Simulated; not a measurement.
A frame of ab initio MD of a melt of Ta$_{58}$O$_{142}$ on one leg of its quench (2600 K at the leg's start), 950 fs into this leg, kinetic temperature 2452 K, at a set volume. The leg lasts 0.95 ps and starts with fresh velocities, so the frame isn't in equilibrium. It is a model cell: composition and starting density were chosen by hand, and all elements were melted together. Formal charges leave 6 electrons over.

```
Ta29O71
1.0
   14.34033     0.00000     0.00000
    0.00000    14.34033     0.00000
    0.00000     0.00000    14.34033
Ta O
58 142
Direct
  0.58440   0.75957   0.00727
  0.11405   0.83617   0.46747
  0.97506   0.49511   0.27559
  0.68072   0.34195   0.45166
  0.47388   0.83335   0.58336
  0.34531   0.92753   0.41021
  0.32436   0.08111   0.56223
  0.87839   0.95723   0.17959
  0.11821   0.23919   0.54748
  0.58003   0.48097   0.79457
  0.45901   0.98925   0.97785
  0.56182   0.01268   0.30204
  0.76334   0.15699   0.30820
  0.82544   0.76514   0.23124
  0.23575   0.42112   0.27159
  0.89920   0.26147   0.70663
  0.00750   0.51001   0.02770
  0.01682   0.00965   0.99938
  0.82962   0.64731   0.51371
  0.59802   0.12523   0.11732
  0.13319   0.08111   0.71991
  0.50300   0.00234   0.73069
  0.43920   0.25076   0.21338
  0.78623   0.44128   0.95799
  0.95332   0.89490   0.78622
  0.28838   0.41931   0.58055
  0.06466   0.26553   0.18463
  0.51332   0.48090   0.60522
  0.77760   0.08714   0.84821
  0.24810   0.09158   0.11059
  0.09035   0.87595   0.20345
  0.69122   0.19809   0.66250
  0.25026   0.45773   0.93520
  0.24104   0.96065   0.92894
  0.30883   0.68759   0.30193
  0.55714   0.19109   0.88215
  0.51852   0.56627   0.38487
  0.00097   0.09211   0.37779
  0.70794   0.70776   0.74335
  0.64996   0.56418   0.13881
  0.13780   0.60143   0.53984
  0.66258   0.01521   0.50328
  0.48075   0.72131   0.76705
  0.65690   0.77909   0.41330
  0.87963   0.90586   0.54647
  0.98838   0.44232   0.78849
  0.83367   0.21053   0.07850
  0.34493   0.61338   0.09857
  0.44450   0.26853   0.66901
  0.91133   0.39131   0.51593
  0.75685   0.87679   0.87734
  0.27751   0.23761   0.86728
  0.66403   0.34460   0.22289
  0.28843   0.61949   0.73690
  0.06657   0.66183   0.78592
  0.46936   0.40037   0.99392
  0.08542   0.68726   0.24033
  0.14400   0.74009   0.01432
  0.05531   0.54461   0.85588
  0.76812   0.63894   0.20870
  0.38177   0.66363   0.82449
  0.04855   0.19861   0.29822
  0.23209   0.87596   0.48152
  0.34906   0.99979   0.05773
  0.40731   0.93704   0.55452
  0.77398   0.86410   0.16796
  0.97391   0.36184   0.24135
  0.23502   0.42295   0.40322
  0.02743   0.12574   0.94209
  0.23863   0.24097   0.53531
  0.62959   0.30778   0.55679
  0.59054   0.55264   0.27759
  0.61778   0.90105   0.33305
  0.82304   0.08877   0.17953
  0.89173   0.14731   0.35926
  0.71717   0.12926   0.54326
  0.68848   0.54545   0.00425
  0.44753   0.80511   0.47004
  0.60501   0.82243   0.54375
  0.75783   0.28755   0.71374
  0.16560   0.02135   0.00647
  0.10717   0.12303   0.47111
  0.80400   0.26632   0.21926
  0.74230   0.66376   0.42382
  0.89790   0.96528   0.03037
  0.22132   0.17737   0.75397
  0.97420   0.56362   0.70290
  0.63176   0.47193   0.65167
  0.49132   0.56809   0.73828
  0.83620   0.98618   0.80763
  0.87394   0.56348   0.97882
  0.21035   0.02796   0.62609
  0.38622   0.75565   0.66327
  0.22742   0.01074   0.81393
  0.24621   0.82952   0.94163
  0.55484   0.73271   0.88571
  0.80459   0.31337   0.51304
  0.16056   0.16813   0.16117
  0.03243   0.93301   0.89365
  0.20660   0.70804   0.77997
  0.87560   0.92076   0.67876
  0.44081   0.16150   0.60425
  0.93981   0.80655   0.17315
  0.88816   0.83379   0.88390
  0.87082   0.18149   0.81869
  0.32244   0.80925   0.34204
  0.67399   0.23865   0.09654
  0.24990   0.55411   0.55160
  0.14237   0.37201   0.61264
  0.71031   0.06043   0.38505
  0.72474   0.43198   0.15116
  0.43677   0.94143   0.31690
  0.70361   0.09527   0.74064
  0.81939   0.13197   0.98171
  0.18853   0.76670   0.20837
  0.56016   0.70170   0.36773
  0.24057   0.52771   0.82608
  0.65436   0.23157   0.38197
  0.96488   0.19036   0.09457
  0.07782   0.19495   0.66581
  0.94100   0.62972   0.26665
  0.08461   0.96964   0.35849
  0.00151   0.61040   0.51901
  0.38372   0.00774   0.68548
  0.55006   0.02722   0.43121
  0.54380   0.31819   0.92021
  0.82850   0.32157   0.01593
  0.09891   0.46997   0.28560
  0.49136   0.56726   0.50709
  0.17910   0.64350   0.33904
  0.51030   0.06477   0.84181
  0.08723   0.73217   0.91248
  0.00746   0.99623   0.18181
  0.34857   0.15715   0.15723
  0.94878   0.01080   0.50729
  0.61469   0.45765   0.47232
  0.20311   0.98963   0.18168
  0.49268   0.39281   0.73255
  0.51014   0.18021   0.26879
  0.76422   0.92325   0.49097
  0.80536   0.66137   0.63783
  0.01465   0.84349   0.55323
  0.25872   0.17733   0.98261
  0.75487   0.79688   0.33404
  0.56859   0.21764   0.73381
  0.83015   0.50638   0.51365
  0.61326   0.67358   0.11953
  0.97129   0.49516   0.14277
  0.33412   0.34458   0.22924
  0.99458   0.39361   0.98051
  0.69494   0.81639   0.98971
  0.48312   0.87066   0.74909
  0.45504   0.64665   0.03702
  0.33347   0.50951   0.66899
  0.32507   0.06605   0.42360
  0.53661   0.01034   0.14970
  0.94119   0.38149   0.65798
  0.15895   0.51688   0.01236
  0.24456   0.65247   0.01084
  0.53262   0.47816   0.07619
  0.17261   0.72691   0.50424
  0.28579   0.52424   0.20257
  0.39699   0.58764   0.35045
  0.09017   0.86355   0.07464
  0.56812   0.03382   0.62580
  0.41559   0.38111   0.53913
  0.54597   0.36245   0.26844
  0.34549   0.49037   0.02267
  0.00422   0.27979   0.49564
  0.71052   0.43805   0.85458
  0.68068   0.19279   0.90023
  0.75654   0.73730   0.86894
  0.84415   0.94571   0.29991
  0.87479   0.16814   0.63452
  0.59378   0.72873   0.67934
  0.67078   0.11382   0.22191
  0.38495   0.94508   0.88959
  0.13223   0.60667   0.66675
  0.68197   0.86100   0.77131
  0.44610   0.31027   0.08532
  0.51624   0.10720   0.99301
  0.37633   0.71505   0.18481
  0.72576   0.39907   0.31246
  0.01686   0.01828   0.74984
  0.53589   0.89481   0.99935
  0.65670   0.60507   0.81098
  0.14871   0.37690   0.15832
  0.08195   0.65329   0.09122
  0.06072   0.80065   0.32533
  0.01370   0.30942   0.78373
  0.88370   0.42667   0.86029
  0.40353   0.22466   0.80373
  0.36422   0.35405   0.91658
  0.32235   0.31985   0.67803
  0.95730   0.42271   0.40167
  0.99894   0.76730   0.74406
  0.52132   0.50728   0.90090
  0.19137   0.34432   0.87218
  0.69737   0.99602   0.92201
  0.86611   0.77166   0.50293
```

Level of theory: PBE, scalar-relativistic without spin-orbit coupling (plane waves to 420 eV, PAW). Sampling: the zone centre alone; Fermi-Dirac width 0.1 eV; no spin polarisation. One k-point is coarse where levels lie close to the Fermi energy, as here: forces can move by some tenths of an eV/Å on a denser mesh.

Predict the force on each atom.


```json
[
 {"atom": "Ta1", "Fx": "-0.97", "Fy": "0.72", "Fz": "0.72"},
 {"atom": "Ta2", "Fx": "-4.24", "Fy": "1.08", "Fz": "-3.02"},
 {"atom": "Ta3", "Fx": "0.70", "Fy": "-3.80", "Fz": "2.09"},
 {"atom": "Ta4", "Fx": "2.58", "Fy": "2.03", "Fz": "-2.19"},
 {"atom": "Ta5", "Fx": "1.17", "Fy": "-1.96", "Fz": "2.36"},
 {"atom": "Ta6", "Fx": "2.10", "Fy": "-1.59", "Fz": "1.46"},
 {"atom": "Ta7", "Fx": "0.22", "Fy": "-0.64", "Fz": "0.78"},
 {"atom": "Ta8", "Fx": "-1.44", "Fy": "2.59", "Fz": "-1.12"},
 {"atom": "Ta9", "Fx": "-4.98", "Fy": "0.17", "Fz": "1.44"},
 {"atom": "Ta10", "Fx": "3.17", "Fy": "0.66", "Fz": "1.77"},
 {"atom": "Ta11", "Fx": "-2.10", "Fy": "1.00", "Fz": "2.30"},
 {"atom": "Ta12", "Fx": "-0.50", "Fy": "-2.28", "Fz": "-1.50"},
 {"atom": "Ta13", "Fx": "2.36", "Fy": "1.23", "Fz": "-1.78"},
 {"atom": "Ta14", "Fx": "-0.71", "Fy": "-4.03", "Fz": "-2.03"},
 {"atom": "Ta15", "Fx": "-0.92", "Fy": "0.46", "Fz": "-1.08"},
 {"atom": "Ta16", "Fx": "0.41", "Fy": "-1.14", "Fz": "5.14"},
 {"atom": "Ta17", "Fx": "0.17", "Fy": "-0.01", "Fz": "-5.82"},
 {"atom": "Ta18", "Fx": "0.94", "Fy": "3.04", "Fz": "-1.05"},
 {"atom": "Ta19", "Fx": "4.34", "Fy": "-3.40", "Fz": "1.20"},
 {"atom": "Ta20", "Fx": "-1.24", "Fy": "2.06", "Fz": "-2.91"},
 {"atom": "Ta21", "Fx": "0.13", "Fy": "-0.07", "Fz": "0.87"},
 {"atom": "Ta22", "Fx": "-2.91", "Fy": "-3.29", "Fz": "-1.36"},
 {"atom": "Ta23", "Fx": "-6.34", "Fy": "6.78", "Fz": "-7.73"},
 {"atom": "Ta24", "Fx": "1.19", "Fy": "3.97", "Fz": "0.73"},
 {"atom": "Ta25", "Fx": "1.44", "Fy": "0.44", "Fz": "0.93"},
 {"atom": "Ta26", "Fx": "-2.90", "Fy": "-3.01", "Fz": "0.24"},
 {"atom": "Ta27", "Fx": "-3.02", "Fy": "0.73", "Fz": "-0.22"},
 {"atom": "Ta28", "Fx": "1.04", "Fy": "-1.41", "Fz": "0.71"},
 {"atom": "Ta29", "Fx": "0.83", "Fy": "4.69", "Fz": "5.19"},
 {"atom": "Ta30", "Fx": "-0.53", "Fy": "-1.90", "Fz": "0.24"},
 {"atom": "Ta31", "Fx": "0.19", "Fy": "3.17", "Fz": "2.35"},
 {"atom": "Ta32", "Fx": "-2.06", "Fy": "-0.45", "Fz": "-2.68"},
 {"atom": "Ta33", "Fx": "-2.56", "Fy": "-1.58", "Fz": "0.01"},
 {"atom": "Ta34", "Fx": "5.46", "Fy": "-4.03", "Fz": "-1.48"},
 {"atom": "Ta35", "Fx": "-0.75", "Fy": "0.27", "Fz": "-1.08"},
 {"atom": "Ta36", "Fx": "-0.27", "Fy": "2.10", "Fz": "-0.77"},
 {"atom": "Ta37", "Fx": "3.54", "Fy": "1.22", "Fz": "-4.56"},
 {"atom": "Ta38", "Fx": "8.54", "Fy": "-2.97", "Fz": "2.95"},
 {"atom": "Ta39", "Fx": "1.08", "Fy": "-1.30", "Fz": "3.08"},
 {"atom": "Ta40", "Fx": "3.62", "Fy": "-8.13", "Fz": "-0.09"},
 {"atom": "Ta41", "Fx": "-7.64", "Fy": "3.60", "Fz": "-2.03"},
 {"atom": "Ta42", "Fx": "-0.03", "Fy": "1.67", "Fz": "0.25"},
 {"atom": "Ta43", "Fx": "1.54", "Fy": "0.95", "Fz": "-0.62"},
 {"atom": "Ta44", "Fx": "-2.21", "Fy": "-0.26", "Fz": "0.28"},
 {"atom": "Ta45", "Fx": "5.26", "Fy": "0.10", "Fz": "0.66"},
 {"atom": "Ta46", "Fx": "-0.52", "Fy": "-0.03", "Fz": "-0.91"},
 {"atom": "Ta47", "Fx": "0.77", "Fy": "-1.26", "Fz": "2.16"},
 {"atom": "Ta48", "Fx": "1.16", "Fy": "0.40", "Fz": "-3.40"},
 {"atom": "Ta49", "Fx": "-1.52", "Fy": "3.69", "Fz": "3.95"},
 {"atom": "Ta50", "Fx": "-0.10", "Fy": "0.38", "Fz": "-0.14"},
 {"atom": "Ta51", "Fx": "-0.56", "Fy": "-0.31", "Fz": "0.76"},
 {"atom": "Ta52", "Fx": "-0.34", "Fy": "1.89", "Fz": "-0.52"},
 {"atom": "Ta53", "Fx": "2.20", "Fy": "-1.90", "Fz": "-2.93"},
 {"atom": "Ta54", "Fx": "0.58", "Fy": "-0.12", "Fz": "1.83"},
 {"atom": "Ta55", "Fx": "-0.68", "Fy": "-1.89", "Fz": "-2.95"},
 {"atom": "Ta56", "Fx": "-0.49", "Fy": "1.75", "Fz": "1.62"},
 {"atom": "Ta57", "Fx": "-2.31", "Fy": "-0.02", "Fz": "0.15"},
 {"atom": "Ta58", "Fx": "4.17", "Fy": "3.10", "Fz": "4.86"},
 {"atom": "O59", "Fx": "0.03", "Fy": "0.35", "Fz": "1.12"},
 {"atom": "O60", "Fx": "-0.42", "Fy": "1.79", "Fz": "-1.15"},
 {"atom": "O61", "Fx": "-1.60", "Fy": "-0.37", "Fz": "0.35"},
 {"atom": "O62", "Fx": "0.26", "Fy": "-1.01", "Fz": "0.13"},
 {"atom": "O63", "Fx": "2.01", "Fy": "3.11", "Fz": "0.00"},
 {"atom": "O64", "Fx": "0.39", "Fy": "-0.43", "Fz": "-2.07"},
 {"atom": "O65", "Fx": "-2.40", "Fy": "3.85", "Fz": "-3.31"},
 {"atom": "O66", "Fx": "-1.05", "Fy": "-1.25", "Fz": "-1.44"},
 {"atom": "O67", "Fx": "0.74", "Fy": "-1.98", "Fz": "-1.63"},
 {"atom": "O68", "Fx": "0.96", "Fy": "-0.29", "Fz": "-0.30"},
 {"atom": "O69", "Fx": "-0.74", "Fy": "-3.60", "Fz": "1.04"},
 {"atom": "O70", "Fx": "6.84", "Fy": "-1.39", "Fz": "-1.03"},
 {"atom": "O71", "Fx": "-2.12", "Fy": "-3.21", "Fz": "4.43"},
 {"atom": "O72", "Fx": "0.41", "Fy": "-0.83", "Fz": "-1.74"},
 {"atom": "O73", "Fx": "-0.04", "Fy": "-0.64", "Fz": "-0.07"},
 {"atom": "O74", "Fx": "0.81", "Fy": "-0.68", "Fz": "0.53"},
 {"atom": "O75", "Fx": "-4.39", "Fy": "0.81", "Fz": "-0.16"},
 {"atom": "O76", "Fx": "-1.07", "Fy": "-0.96", "Fz": "1.02"},
 {"atom": "O77", "Fx": "1.21", "Fy": "-0.83", "Fz": "2.31"},
 {"atom": "O78", "Fx": "-2.06", "Fy": "-1.51", "Fz": "-3.56"},
 {"atom": "O79", "Fx": "1.72", "Fy": "1.10", "Fz": "-2.24"},
 {"atom": "O80", "Fx": "1.51", "Fy": "1.95", "Fz": "0.68"},
 {"atom": "O81", "Fx": "-2.06", "Fy": "1.41", "Fz": "2.29"},
 {"atom": "O82", "Fx": "-2.34", "Fy": "0.59", "Fz": "-1.16"},
 {"atom": "O83", "Fx": "-2.19", "Fy": "-2.17", "Fz": "1.53"},
 {"atom": "O84", "Fx": "-3.12", "Fy": "0.03", "Fz": "0.67"},
 {"atom": "O85", "Fx": "-0.43", "Fy": "0.23", "Fz": "0.71"},
 {"atom": "O86", "Fx": "0.81", "Fy": "0.58", "Fz": "2.84"},
 {"atom": "O87", "Fx": "0.89", "Fy": "-0.43", "Fz": "3.03"},
 {"atom": "O88", "Fx": "-0.91", "Fy": "0.86", "Fz": "-0.08"},
 {"atom": "O89", "Fx": "0.48", "Fy": "1.48", "Fz": "-3.04"},
 {"atom": "O90", "Fx": "1.95", "Fy": "-3.31", "Fz": "1.11"},
 {"atom": "O91", "Fx": "1.53", "Fy": "-3.34", "Fz": "0.92"},
 {"atom": "O92", "Fx": "0.38", "Fy": "1.22", "Fz": "-1.26"},
 {"atom": "O93", "Fx": "1.07", "Fy": "-1.84", "Fz": "0.16"},
 {"atom": "O94", "Fx": "-2.26", "Fy": "0.23", "Fz": "-1.06"},
 {"atom": "O95", "Fx": "-1.95", "Fy": "1.02", "Fz": "0.88"},
 {"atom": "O96", "Fx": "-1.01", "Fy": "0.25", "Fz": "-0.79"},
 {"atom": "O97", "Fx": "-0.34", "Fy": "0.85", "Fz": "-1.43"},
 {"atom": "O98", "Fx": "-1.72", "Fy": "2.35", "Fz": "-0.10"},
 {"atom": "O99", "Fx": "0.59", "Fy": "-0.64", "Fz": "0.01"},
 {"atom": "O100", "Fx": "-2.20", "Fy": "0.09", "Fz": "-0.29"},
 {"atom": "O101", "Fx": "-0.16", "Fy": "-1.75", "Fz": "-3.38"},
 {"atom": "O102", "Fx": "-2.02", "Fy": "-2.00", "Fz": "-2.57"},
 {"atom": "O103", "Fx": "1.51", "Fy": "0.99", "Fz": "1.23"},
 {"atom": "O104", "Fx": "-0.27", "Fy": "1.22", "Fz": "-1.10"},
 {"atom": "O105", "Fx": "-0.60", "Fy": "0.13", "Fz": "-0.96"},
 {"atom": "O106", "Fx": "-0.84", "Fy": "-1.08", "Fz": "-0.02"},
 {"atom": "O107", "Fx": "-0.85", "Fy": "-0.89", "Fz": "0.44"},
 {"atom": "O108", "Fx": "3.60", "Fy": "-3.04", "Fz": "-2.43"},
 {"atom": "O109", "Fx": "2.98", "Fy": "1.46", "Fz": "-1.85"},
 {"atom": "O110", "Fx": "-0.18", "Fy": "-0.71", "Fz": "-0.25"},
 {"atom": "O111", "Fx": "-1.16", "Fy": "1.75", "Fz": "-1.99"},
 {"atom": "O112", "Fx": "0.83", "Fy": "1.92", "Fz": "-0.10"},
 {"atom": "O113", "Fx": "-0.77", "Fy": "-0.03", "Fz": "-1.20"},
 {"atom": "O114", "Fx": "-0.58", "Fy": "-1.00", "Fz": "-0.68"},
 {"atom": "O115", "Fx": "2.07", "Fy": "-0.22", "Fz": "-0.75"},
 {"atom": "O116", "Fx": "0.79", "Fy": "-0.23", "Fz": "1.34"},
 {"atom": "O117", "Fx": "1.13", "Fy": "1.18", "Fz": "-0.82"},
 {"atom": "O118", "Fx": "1.90", "Fy": "0.04", "Fz": "-1.63"},
 {"atom": "O119", "Fx": "1.20", "Fy": "2.38", "Fz": "2.16"},
 {"atom": "O120", "Fx": "-0.38", "Fy": "-2.01", "Fz": "-0.24"},
 {"atom": "O121", "Fx": "2.29", "Fy": "0.43", "Fz": "0.67"},
 {"atom": "O122", "Fx": "-1.59", "Fy": "0.53", "Fz": "0.02"},
 {"atom": "O123", "Fx": "1.18", "Fy": "-0.37", "Fz": "-0.88"},
 {"atom": "O124", "Fx": "-0.33", "Fy": "2.82", "Fz": "0.91"},
 {"atom": "O125", "Fx": "-0.82", "Fy": "1.15", "Fz": "2.06"},
 {"atom": "O126", "Fx": "0.85", "Fy": "-1.49", "Fz": "-0.56"},
 {"atom": "O127", "Fx": "-1.22", "Fy": "2.79", "Fz": "-1.22"},
 {"atom": "O128", "Fx": "0.42", "Fy": "2.51", "Fz": "0.62"},
 {"atom": "O129", "Fx": "-1.26", "Fy": "1.37", "Fz": "4.94"},
 {"atom": "O130", "Fx": "1.06", "Fy": "0.76", "Fz": "-1.35"},
 {"atom": "O131", "Fx": "0.48", "Fy": "0.42", "Fz": "1.04"},
 {"atom": "O132", "Fx": "-3.95", "Fy": "-1.74", "Fz": "-5.80"},
 {"atom": "O133", "Fx": "0.74", "Fy": "-0.98", "Fz": "-0.39"},
 {"atom": "O134", "Fx": "2.17", "Fy": "1.34", "Fz": "2.04"},
 {"atom": "O135", "Fx": "-1.40", "Fy": "-0.61", "Fz": "-1.32"},
 {"atom": "O136", "Fx": "-1.82", "Fy": "0.53", "Fz": "-1.34"},
 {"atom": "O137", "Fx": "-0.11", "Fy": "-1.06", "Fz": "0.38"},
 {"atom": "O138", "Fx": "0.31", "Fy": "-0.31", "Fz": "-1.55"},
 {"atom": "O139", "Fx": "5.19", "Fy": "-7.89", "Fz": "6.45"},
 {"atom": "O140", "Fx": "-3.09", "Fy": "0.76", "Fz": "0.28"},
 {"atom": "O141", "Fx": "-3.17", "Fy": "1.17", "Fz": "3.07"},
 {"atom": "O142", "Fx": "1.62", "Fy": "0.73", "Fz": "-0.88"},
 {"atom": "O143", "Fx": "0.82", "Fy": "-0.06", "Fz": "-1.89"},
 {"atom": "O144", "Fx": "0.74", "Fy": "0.73", "Fz": "0.42"},
 {"atom": "O145", "Fx": "0.54", "Fy": "-0.18", "Fz": "0.07"},
 {"atom": "O146", "Fx": "1.04", "Fy": "-0.12", "Fz": "0.13"},
 {"atom": "O147", "Fx": "-3.02", "Fy": "8.47", "Fz": "-2.45"},
 {"atom": "O148", "Fx": "-1.17", "Fy": "0.42", "Fz": "2.02"},
 {"atom": "O149", "Fx": "-0.25", "Fy": "-0.67", "Fz": "1.83"},
 {"atom": "O150", "Fx": "1.15", "Fy": "1.88", "Fz": "1.26"},
 {"atom": "O151", "Fx": "-0.58", "Fy": "-0.11", "Fz": "1.14"},
 {"atom": "O152", "Fx": "1.45", "Fy": "-0.61", "Fz": "-0.26"},
 {"atom": "O153", "Fx": "-1.73", "Fy": "0.68", "Fz": "0.74"},
 {"atom": "O154", "Fx": "1.20", "Fy": "-1.26", "Fz": "0.39"},
 {"atom": "O155", "Fx": "-0.02", "Fy": "-1.21", "Fz": "2.78"},
 {"atom": "O156", "Fx": "0.20", "Fy": "0.30", "Fz": "1.97"},
 {"atom": "O157", "Fx": "-1.12", "Fy": "1.88", "Fz": "-2.22"},
 {"atom": "O158", "Fx": "-0.66", "Fy": "-2.98", "Fz": "-1.33"},
 {"atom": "O159", "Fx": "2.78", "Fy": "0.94", "Fz": "1.73"},
 {"atom": "O160", "Fx": "1.30", "Fy": "0.62", "Fz": "1.87"},
 {"atom": "O161", "Fx": "-0.56", "Fy": "-2.38", "Fz": "0.81"},
 {"atom": "O162", "Fx": "0.62", "Fy": "2.25", "Fz": "0.08"},
 {"atom": "O163", "Fx": "-1.80", "Fy": "1.38", "Fz": "-0.77"},
 {"atom": "O164", "Fx": "0.50", "Fy": "-1.28", "Fz": "-1.64"},
 {"atom": "O165", "Fx": "2.47", "Fy": "-0.68", "Fz": "-2.06"},
 {"atom": "O166", "Fx": "0.76", "Fy": "0.83", "Fz": "1.30"},
 {"atom": "O167", "Fx": "-2.56", "Fy": "-0.96", "Fz": "-0.76"},
 {"atom": "O168", "Fx": "1.19", "Fy": "0.01", "Fz": "0.28"},
 {"atom": "O169", "Fx": "-1.58", "Fy": "1.93", "Fz": "0.19"},
 {"atom": "O170", "Fx": "-1.80", "Fy": "-0.76", "Fz": "-0.21"},
 {"atom": "O171", "Fx": "-1.10", "Fy": "-0.53", "Fz": "-0.95"},
 {"atom": "O172", "Fx": "-0.14", "Fy": "-1.00", "Fz": "-3.50"},
 {"atom": "O173", "Fx": "1.81", "Fy": "0.33", "Fz": "0.83"},
 {"atom": "O174", "Fx": "-0.26", "Fy": "-1.46", "Fz": "-2.01"},
 {"atom": "O175", "Fx": "-1.67", "Fy": "-0.86", "Fz": "0.56"},
 {"atom": "O176", "Fx": "-1.26", "Fy": "-1.51", "Fz": "2.40"},
 {"atom": "O177", "Fx": "-2.25", "Fy": "-0.27", "Fz": "-1.76"},
 {"atom": "O178", "Fx": "0.99", "Fy": "0.75", "Fz": "2.04"},
 {"atom": "O179", "Fx": "0.99", "Fy": "-0.76", "Fz": "-0.44"},
 {"atom": "O180", "Fx": "0.52", "Fy": "-0.39", "Fz": "0.60"},
 {"atom": "O181", "Fx": "2.04", "Fy": "3.96", "Fz": "1.21"},
 {"atom": "O182", "Fx": "-1.67", "Fy": "-1.60", "Fz": "1.54"},
 {"atom": "O183", "Fx": "0.97", "Fy": "0.52", "Fz": "5.38"},
 {"atom": "O184", "Fx": "1.93", "Fy": "-0.22", "Fz": "-1.16"},
 {"atom": "O185", "Fx": "1.32", "Fy": "-4.49", "Fz": "1.08"},
 {"atom": "O186", "Fx": "0.73", "Fy": "0.53", "Fz": "-2.81"},
 {"atom": "O187", "Fx": "0.01", "Fy": "-3.15", "Fz": "1.81"},
 {"atom": "O188", "Fx": "-1.50", "Fy": "0.01", "Fz": "2.52"},
 {"atom": "O189", "Fx": "0.34", "Fy": "-1.13", "Fz": "1.34"},
 {"atom": "O190", "Fx": "-0.54", "Fy": "1.42", "Fz": "0.42"},
 {"atom": "O191", "Fx": "-0.33", "Fy": "0.35", "Fz": "-1.65"},
 {"atom": "O192", "Fx": "0.54", "Fy": "-0.72", "Fz": "-0.40"},
 {"atom": "O193", "Fx": "-2.70", "Fy": "0.19", "Fz": "-0.33"},
 {"atom": "O194", "Fx": "0.24", "Fy": "0.68", "Fz": "-0.53"},
 {"atom": "O195", "Fx": "-0.50", "Fy": "2.02", "Fz": "-0.88"},
 {"atom": "O196", "Fx": "0.27", "Fy": "0.79", "Fz": "0.73"},
 {"atom": "O197", "Fx": "-1.28", "Fy": "-1.20", "Fz": "1.00"},
 {"atom": "O198", "Fx": "1.47", "Fy": "0.01", "Fz": "1.18"},
 {"atom": "O199", "Fx": "0.79", "Fy": "-0.72", "Fz": "-0.83"},
 {"atom": "O200", "Fx": "0.37", "Fy": "1.84", "Fz": "-0.16"}
]
```
(forces in eV/Å)
